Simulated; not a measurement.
**Response to strain in CdGa2Te4**

Base system: CdGa2Te4 (space group I-4, No. 82; a = 6.105 Å, c = 11.788 Å). Axes: x, y, z lie along a, b, c of the conventional cell.

Strains are applied to the cell and any free atomic positions relax.

Calculations: PBEsol (PAW, no SOC).

```
uniaxial strain ε_xx (%)  band gap (eV)
------------------------  -------------
-3                                 0.93
-2.25                                 ?
-1.5                               1.04
-0.75                              1.09
0                                  1.13
```

Problem. Fit E_g = E₀ + Dε (ε in %) to the rows shown and predict the withheld row.

Solution. Least squares on the printed values gives E₀ = 1.14 eV, D = 67.4 meV per % of strain (largest residual 0.01 eV); this predicts 0.98 eV, and the run gives 0.98 eV, in agreement.

With Te present, leaving out spin-orbit coupling can change the band edges. Whether these cells are dynamically stable was not tested.
